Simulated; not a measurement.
A 97-atom cell of W interstitial in monoclinic HfO2, charge 0, off equilibrium (a step of a relaxation). All values below come from PBE, PAW (plane waves to 420 eV). 2×2×2 shifted k-points, no spin polarisation. The relaxation began from the geometry relaxed at the charge before, with small random moves. Other starts of this defect can end lower.

```
97
Lattice="10.323 0.000 0.003 0.000 10.424 0.000 -1.800 0.000 10.552" Properties=species:S:1:pos:R:3 pbc="T T T"
Hf     1.252     0.073     1.101
Hf     0.777     2.299     3.759
Hf     3.554     2.830     1.586
Hf     3.043     5.021     4.189
O     -0.449     0.902     4.538
O     -0.209     1.446     1.991
O      1.467     3.867     5.085
O      1.838     3.950     2.354
O      2.368     1.206     2.787
O      2.664     1.415     0.110
O      4.205     3.506     3.458
O      4.708     4.327     0.773
Hf     0.339     0.186     6.375
Hf    -0.010     2.433     8.793
Hf     2.626     2.829     6.767
Hf     2.163     5.010     9.421
O     -1.414     1.138     9.916
O     -0.935     1.625     7.117
O      0.525     3.954    10.324
O      1.038     3.940     7.690
O      1.517     1.233     7.995
O      1.907     1.331     5.403
O      3.340     3.519     8.682
O      3.793     4.336     6.072
Hf     1.254     5.601     1.061
Hf     0.777     7.595     3.761
Hf     3.524     8.041     1.556
Hf     3.038    10.184     4.198
O     -0.430     6.118     4.479
O      0.021     6.943     1.876
O      1.441     9.084     5.173
O      1.929     9.100     2.557
O      2.380     6.462     2.767
O      2.844     6.619     0.108
O      4.265     8.724     3.447
O      4.659     9.540     0.790
Hf     0.322     5.444     6.353
Hf    -0.114     7.615     9.000
Hf     2.580     8.040     6.822
Hf     2.129    10.193     9.443
O     -1.348     6.211     9.798
O     -0.883     6.894     7.140
O      0.535     9.114    10.431
O      0.986     9.138     7.801
O      1.465     6.474     8.027
O      1.925     6.553     5.402
O      3.328     8.726     8.720
O      3.778     9.522     6.094
Hf     6.380     0.202     1.110
Hf     5.934     2.370     3.787
Hf     8.548     2.805     1.607
Hf     8.189     4.971     4.178
O      4.722     0.911     4.519
O      5.188     1.671     1.893
O      6.601     3.871     5.173
O      7.009     3.950     2.538
O      7.486     1.263     2.808
O      7.928     1.283     0.147
O      9.418     3.489     3.427
O      9.829     4.291     0.858
Hf     5.501     0.213     6.401
Hf     5.028     2.388     9.031
Hf     7.711     2.833     6.821
Hf     7.258     4.973     9.431
O      3.787     0.939     9.783
O      4.306     1.709     7.132
O      5.739     3.849    10.416
O      6.144     3.958     7.799
O      6.629     1.286     8.059
O      7.073     1.334     5.421
O      8.534     3.575     8.620
O      8.964     4.272     6.037
Hf     6.425     5.435     1.111
Hf     5.967     7.588     3.760
Hf     8.616     8.032     1.544
Hf     8.184    10.194     4.191
O      4.737     6.126     4.500
O      5.208     6.914     1.854
O      6.604     9.080     5.173
O      7.049     9.150     2.520
O      7.542     6.471     2.771
O      7.991     6.550     0.135
O      9.410     8.742     3.421
O      9.854     9.430     0.729
Hf     5.514     5.450     6.390
Hf     5.058     7.609     9.020
Hf     7.745     8.052     6.819
Hf     7.282    10.221     9.475
O      3.858     6.126     9.766
O      4.294     6.927     7.129
O      5.691     9.095    10.436
O      6.158     9.163     7.814
O      6.643     6.484     8.051
O      7.093     6.549     5.415
O      8.544     8.808     8.677
O      8.964     9.477     6.045
W      0.949     2.683     0.741
```

Question: Which atoms (counted from 1) feel the largest forces, and how much energy is released by the end of this relaxation?

Answer: 
| atom | Fx | Fy | Fz | size (eV/Å) |
|---|---|---|---|---|
| Hf14 | -1.08 | 0.29 | 1.36 | 1.76 |
| Hf25 | 0.21 | -1.44 | 0.62 | 1.58 |
| Hf2 | 0.29 | 0.47 | -1.27 | 1.39 |
Relaxation lowers the energy by 0.57 eV.
